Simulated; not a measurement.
Cell and atoms of amorphous Si₃₀N₄₄Hf₃: The frame is taken from the quench, at a set temperature of 300 K (mean kinetic temperature of the stretch 347 K), run with the CHGNet potential and a short-range wall. N atoms were pushed apart under 1.9 Å during the dynamics, to hinder bonds among them. The volume is set by the preparation, not predicted. It is a model cell: composition and starting density were chosen by hand, and all elements were melted together. The stretch lasted under a few ps.

```yaml
crystal:
  lattice:
    - [9.54683, 0.00000, 0.00000]
    - [0.00000, 9.54683, 0.00000]
    - [0.00000, 0.00000, 9.54683]
  atoms:
    - { symbol: Si, position: [0.80400, 0.60092, 0.95716] }
    - { symbol: Si, position: [0.99949, 0.06398, 0.74821] }
    - { symbol: Si, position: [0.11237, 0.34148, 0.93216] }
    - { symbol: Si, position: [0.83053, 0.05929, 0.00758] }
    - { symbol: Si, position: [0.37077, 0.39981, 0.77413] }
    - { symbol: Si, position: [0.24778, 0.96629, 0.18690] }
    - { symbol: Si, position: [0.04161, 0.99454, 0.42123] }
    - { symbol: Si, position: [0.71956, 0.86223, 0.68128] }
    - { symbol: Si, position: [0.84770, 0.31794, 0.81986] }
    - { symbol: Si, position: [0.53411, 0.16401, 0.43912] }
    - { symbol: Si, position: [0.82281, 0.12579, 0.54706] }
    - { symbol: Si, position: [0.19135, 0.86730, 0.68982] }
    - { symbol: Si, position: [0.21713, 0.76314, 0.41426] }
    - { symbol: Si, position: [0.07634, 0.37187, 0.58100] }
    - { symbol: Si, position: [0.87541, 0.35733, 0.14133] }
    - { symbol: Si, position: [0.47045, 0.86508, 0.57830] }
    - { symbol: Si, position: [0.61100, 0.26656, 0.88121] }
    - { symbol: Si, position: [0.98778, 0.60347, 0.72763] }
    - { symbol: Si, position: [0.45043, 0.05436, 0.73171] }
    - { symbol: Si, position: [0.36348, 0.66692, 0.24085] }
    - { symbol: Si, position: [0.37859, 0.42571, 0.07259] }
    - { symbol: Si, position: [0.23505, 0.04495, 0.94734] }
    - { symbol: Si, position: [0.15142, 0.26310, 0.24863] }
    - { symbol: Si, position: [0.77615, 0.76543, 0.13890] }
    - { symbol: Si, position: [0.68456, 0.38328, 0.42556] }
    - { symbol: Si, position: [0.75502, 0.07392, 0.24777] }
    - { symbol: Si, position: [0.64963, 0.53432, 0.69055] }
    - { symbol: Si, position: [0.02703, 0.81594, 0.94515] }
    - { symbol: Si, position: [0.46223, 0.18727, 0.15271] }
    - { symbol: Si, position: [0.64894, 0.67580, 0.40375] }
    - { symbol: N, position: [0.78330, 0.70350, 0.29714] }
    - { symbol: N, position: [0.11377, 0.34788, 0.40165] }
    - { symbol: N, position: [0.36182, 0.06580, 0.07510] }
    - { symbol: N, position: [0.93776, 0.96535, 0.89763] }
    - { symbol: N, position: [0.44844, 0.04699, 0.54416] }
    - { symbol: N, position: [0.32263, 0.30634, 0.20657] }
    - { symbol: N, position: [0.51040, 0.33346, 0.39341] }
    - { symbol: N, position: [0.16149, 0.90268, 0.03681] }
    - { symbol: N, position: [0.05736, 0.81656, 0.39665] }
    - { symbol: N, position: [0.09702, 0.73788, 0.78629] }
    - { symbol: N, position: [0.68849, 0.54159, 0.51908] }
    - { symbol: N, position: [0.82750, 0.98734, 0.66263] }
    - { symbol: N, position: [0.25377, 0.39102, 0.63806] }
    - { symbol: N, position: [0.53308, 0.31427, 0.04588] }
    - { symbol: N, position: [0.63989, 0.81298, 0.51979] }
    - { symbol: N, position: [0.54915, 0.89054, 0.75498] }
    - { symbol: N, position: [0.69404, 0.38436, 0.76650] }
    - { symbol: N, position: [0.48286, 0.55930, 0.76545] }
    - { symbol: N, position: [0.93254, 0.69505, 0.04773] }
    - { symbol: N, position: [0.30878, 0.77894, 0.57331] }
    - { symbol: N, position: [0.46582, 0.22379, 0.77885] }
    - { symbol: N, position: [0.27353, 0.41400, 0.92297] }
    - { symbol: N, position: [0.09937, 0.99836, 0.60777] }
    - { symbol: N, position: [0.80204, 0.42407, 0.99153] }
    - { symbol: N, position: [0.49375, 0.61995, 0.35050] }
    - { symbol: N, position: [0.80279, 0.66127, 0.76461] }
    - { symbol: N, position: [0.75536, 0.94150, 0.11636] }
    - { symbol: N, position: [0.84684, 0.17751, 0.13910] }
    - { symbol: N, position: [0.67923, 0.21603, 0.52686] }
    - { symbol: N, position: [0.82801, 0.40706, 0.31156] }
    - { symbol: N, position: [0.75559, 0.16738, 0.88210] }
    - { symbol: N, position: [0.39707, 0.60639, 0.08156] }
    - { symbol: N, position: [0.86465, 0.04966, 0.39034] }
    - { symbol: N, position: [0.57905, 0.10136, 0.28105] }
    - { symbol: N, position: [0.00155, 0.43279, 0.81932] }
    - { symbol: N, position: [0.31182, 0.95950, 0.79622] }
    - { symbol: N, position: [0.15051, 0.07717, 0.29280] }
    - { symbol: N, position: [0.12854, 0.16959, 0.86900] }
    - { symbol: N, position: [0.21377, 0.60940, 0.32921] }
    - { symbol: N, position: [0.06368, 0.34755, 0.10670] }
    - { symbol: N, position: [0.65959, 0.69901, 0.01612] }
    - { symbol: N, position: [0.99062, 0.53237, 0.56716] }
    - { symbol: N, position: [0.94747, 0.22732, 0.65627] }
    - { symbol: N, position: [0.31853, 0.84095, 0.27636] }
    - { symbol: Hf, position: [0.97794, 0.57628, 0.35795] }
    - { symbol: Hf, position: [0.32964, 0.43811, 0.42888] }
    - { symbol: Hf, position: [0.47514, 0.71646, 0.90948] }
```

All values below come from PBE, scalar-relativistic without spin-orbit coupling (plane waves to 420 eV, PAW). Sampling: the zone centre alone; Fermi-Dirac width 0.02 eV; no spin polarisation.

### Question
What static pressure (without the ions' kinetic part) does the frame have on this sampling and cutoff?

### Answer
3.32 GPa

### Question
List the forces that the calculation returns.

### Answer

| atom | Fx | Fy | Fz |
|---|---|---|---|
| Si1 | -1.05 | -0.36 | -1.33 |
| Si2 | -1.12 | 1.12 | -0.44 |
| Si3 | 0.38 | -0.13 | -0.37 |
| Si4 | 0.29 | -0.25 | -1.84 |
| Si5 | -1.10 | -0.79 | -1.38 |
| Si6 | -0.98 | -0.08 | -0.94 |
| Si7 | -0.79 | -1.45 | -0.40 |
| Si8 | -0.49 | -2.56 | -0.67 |
| Si9 | 1.12 | 1.28 | -0.45 |
| Si10 | 0.63 | -0.63 | 1.65 |
| Si11 | 0.47 | -1.00 | 1.13 |
| Si12 | 1.39 | -0.65 | -1.10 |
| Si13 | 1.76 | 1.68 | -0.23 |
| Si14 | 0.41 | -1.40 | 0.86 |
| Si15 | -0.32 | -1.62 | 0.19 |
| Si16 | 1.13 | -0.61 | -2.47 |
| Si17 | -1.22 | 1.59 | 0.59 |
| Si18 | -1.22 | -0.89 | 0.70 |
| Si19 | -0.32 | 1.41 | -1.10 |
| Si20 | 1.36 | 1.60 | 0.37 |
| Si21 | 0.65 | -0.38 | -1.14 |
| Si22 | 0.21 | -0.68 | -2.00 |
| Si23 | -1.01 | -0.78 | 0.27 |
| Si24 | 0.08 | 1.75 | -0.98 |
| Si25 | 0.33 | -0.55 | 0.48 |
| Si26 | 0.39 | -1.50 | 0.39 |
| Si27 | 1.73 | 0.35 | 0.50 |
| Si28 | 0.63 | 0.56 | 1.57 |
| Si29 | 1.20 | 0.56 | 1.27 |
| Si30 | -0.21 | -0.21 | 0.83 |
| N31 | 1.44 | -0.71 | 0.66 |
| N32 | -0.01 | 0.28 | 0.42 |
| N33 | -0.87 | -0.99 | -0.01 |
| N34 | 0.54 | -0.39 | -0.20 |
| N35 | -0.50 | -1.16 | 1.49 |
| N36 | 0.40 | 1.06 | 0.27 |
| N37 | -1.13 | 1.88 | 0.57 |
| N38 | 0.18 | -0.17 | -0.16 |
| N39 | -2.30 | 0.20 | 0.41 |
| N40 | -0.41 | 0.56 | 0.59 |
| N41 | 0.30 | -1.79 | 0.20 |
| N42 | 1.61 | 1.93 | -0.02 |
| N43 | 0.29 | 0.26 | -1.37 |
| N44 | -0.61 | 0.25 | -0.67 |
| N45 | -1.77 | 0.55 | 1.54 |
| N46 | 0.72 | 0.42 | 0.23 |
| N47 | -0.87 | 0.47 | -0.98 |
| N48 | -0.28 | -0.87 | 0.14 |
| N49 | -0.06 | 0.85 | -0.38 |
| N50 | -0.35 | 0.50 | 0.30 |
| N51 | -0.08 | 0.96 | 1.02 |
| N52 | 1.52 | 0.16 | 0.73 |
| N53 | 0.10 | -0.10 | -0.21 |
| N54 | 0.76 | 0.67 | 1.21 |
| N55 | -2.14 | -0.48 | -0.34 |
| N56 | -0.87 | -0.28 | 0.11 |
| N57 | -0.14 | -0.01 | 1.30 |
| N58 | 0.24 | 1.43 | -0.07 |
| N59 | 1.00 | 2.11 | -0.34 |
| N60 | -0.18 | 0.14 | -0.58 |
| N61 | 0.40 | -0.96 | 0.14 |
| N62 | -1.06 | -0.80 | -0.99 |
| N63 | 1.63 | 0.16 | 1.00 |
| N64 | -0.89 | -0.16 | -2.49 |
| N65 | 0.48 | 0.63 | -0.56 |
| N66 | -2.16 | -0.36 | 1.78 |
| N67 | -0.13 | 1.20 | -0.03 |
| N68 | -0.80 | -0.24 | 0.21 |
| N69 | -0.17 | -2.87 | -0.07 |
| N70 | -1.05 | 0.13 | 1.79 |
| N71 | -0.06 | -0.73 | -1.08 |
| N72 | 0.66 | 0.37 | -0.62 |
| N73 | -0.44 | 0.65 | -0.55 |
| N74 | 1.72 | -1.37 | 1.22 |
| Hf75 | -0.20 | 1.16 | -0.25 |
| Hf76 | 0.60 | -0.03 | -0.24 |
| Hf77 | 0.58 | 0.15 | 0.91 |
(forces in eV/Å)
